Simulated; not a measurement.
GaN (wurtzite), cut as (11-20) film, 6 layers, bare; geometry relaxed with PBE. The relaxation kept the symmetry of its start, so a lower minimum of less symmetry isn't excluded. The in-plane lattice is held at the bulk value. The smallest surface cell admits no reconstruction. With PBE the gap on the k-mesh of the run is 1.68 eV. k-points: Γ-centred 5×5×1 mesh; occupations: Fermi-Dirac, 0.020 eV; spin polarisation not allowed. Scalar-relativistic, no spin-orbit coupling.

Task: What gap does HSE06 give on the same geometry and mesh?

Result: 2.84 eV, wider by 1.17 eV.
